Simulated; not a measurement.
Start of a relaxation of bcc Fe, ferromagnetic (1 1 1) on zinc-blende AlAs (1 1 1) (film strained to the substrate, started from cuts of the bulks and a machine-learned relaxation; slabs Al4As4 and Fe12, which can lie off the formulas; started ferromagnetic), prepared with a machine-learned potential:

```xyz
20
Lattice="4.0507 0.0000 0.0078 2.0254 3.5080 0.0427 -0.1250 -0.5989 23.6997" Properties=species:S:1:pos:R:3 pbc="T T T"
Al     2.8963     0.7167     0.6529
Al     1.2534     1.6795     4.1373
Al     3.2506     2.8171     7.5131
Al     2.9739     0.3636    10.7437
As     0.9518     1.8878     1.6995
As     3.2698     2.8418     5.0158
As     3.2382     0.4662     8.3059
As     0.9415     1.5207    11.5776
Fe     2.5537     0.2844    14.7170
Fe     4.6066     1.4552    13.9977
Fe     4.5433     1.4336    16.3444
Fe     2.5416     2.6136    15.4314
Fe     2.5006     2.5767    17.9231
Fe     2.5047     0.2540    17.0973
Fe     2.5092     0.1916    19.5180
Fe     4.5293     1.3824    18.7793
Fe     4.5764     1.3016    21.2617
Fe     2.5308     2.5015    20.3975
Fe     2.5780     2.4209    22.8352
Fe     2.5779     0.1085    21.8853
```
Starting moments (μB, in the order of the record's atoms Al Al Al Al As As As As Fe Fe Fe Fe Fe Fe Fe Fe Fe Fe Fe Fe): 0.0 0.0 0.0 0.0 0.0 0.0 0.0 0.0 2.4 2.4 2.4 2.4 2.4 2.4 2.4 2.4 2.4 2.4 2.4 2.4.

Computed with PBE (plane waves to 420 eV, PAW). Scalar-relativistic, without spin–orbit coupling. Its k-point mesh 9×9×1, Fermi–Dirac width 0.05 eV.

Held fixed: cell quantities a, b, gamma; free forces relaxed under 0.04 eV/Å.

Question: What does it relax into, and how much energy is released?

Answer: The energy falls by 0.709 eV, and the end has space group Cm.

```xyz
20
Lattice="4.0476 0.0045 -0.1587 2.0259 3.5073 0.0712 -1.0983 0.1622 23.1381" Properties=species:S:1:pos:R:3 pbc="T T T"
Al     2.9277     0.6047     0.6021
Al     1.0472     1.6182     4.1769
Al     3.1991     2.6483     7.4446
Al     3.3282     0.1686    10.6538
As     0.9429     1.7290     1.6958
As     3.1051     2.7527     4.9796
As     3.2307     0.2755     8.1838
As     1.3417     1.2947    11.7091
Fe     1.4428     1.1872    14.1031
Fe     3.4354     2.3935    13.2332
Fe     3.5279     2.2911    15.6232
Fe     1.4716     3.4936    14.9077
Fe     1.5702     3.3856    17.4126
Fe     1.5357     1.0852    16.4720
Fe     1.6322     0.9795    18.9170
Fe     3.6245     2.1854    18.0714
Fe     3.7254     2.0753    20.6103
Fe     1.6668     3.2801    19.8491
Fe     1.7613     3.1768    22.2304
Fe     1.7264     0.8766    21.2958
```
Starting moments (μB, in the order of the record's atoms Al Al Al Al As As As As Fe Fe Fe Fe Fe Fe Fe Fe Fe Fe Fe Fe): 0.0 0.0 0.0 0.0 0.0 0.0 0.0 0.0 2.4 2.4 2.4 2.4 2.4 2.4 2.4 2.4 2.4 2.4 2.4 2.4.
